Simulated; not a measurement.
Defect calculation: Ce on the Li site in ferroelectric LiNbO3

These are PBE, PAW (plane waves to 420 eV) values and carry that method's errors. A supercell of 120 sites (2×2×1 repeats of a cell of 30 atoms) was used; the energies come from a 2×2×2 Γ-centred sampling of its zone. Site at the start: the Li site. Charged cells carry a point-charge image correction with potential alignment at far atoms. Dielectric constants: PBE linear response of the host. Host gap at this level: 3.53 eV. A cell of this size leaves errors of a few tenths of an eV. The semilocal functional narrows the gap, so deep levels can fall outside it. Spin–orbit coupling is left out, and no Hubbard U is applied to the open shells. Each state is the lowest found from its start.

Charges with a result: +2, +1, 0. Others weren't obtained, and one of them could lie lower, also by skipping a charge.

```json
[
 {"charge": "+2", "moment (μB)": "1.0", "point group": "C3", "largest move off a lattice site (Å)": "0.51", "image correction with alignment (eV)": "0.77", "above the lowest spin state (eV)": "0.00"},
 {"charge": "+1†", "moment (μB)": "0 in all, 0.58 on one atom", "point group": "–", "largest move off a lattice site (Å)": "0.61", "image correction with alignment (eV)": "0.36", "above the lowest spin state (eV)": "0.00"},
 {"charge": "+1", "moment (μB)": "not spin-polarised", "point group": "C3", "largest move off a lattice site (Å)": "0.70", "image correction with alignment (eV)": "0.36", "above the lowest spin state (eV)": "0.05"},
 {"charge": "0†", "moment (μB)": "fractional", "point group": "–", "largest move off a lattice site (Å)": "0.62", "image correction with alignment (eV)": "0.00", "above the lowest spin state (eV)": "0.00"}
]
```

† Not settled in this cell, so no level is given: charge +1: carriers not clearly localised; charge 0: fractional moment, a level filled in part, carriers not clearly localised.

Point groups are those of the whole cell at tolerances of 0.03 and 0.1 Å ("near" where only the looser one holds); none is given for unsettled states.

Starting moments that weren't kept: charge +1 began with 2 μB and ended with 0.0; charge 0 began with 1 μB and ended with 0.5.

Flagged in the runs: a host whose relaxation on this sampling wasn't shown to rest, a strain field that reaches the edge of the cell.

All states together cost around 10 core-hours (rough).
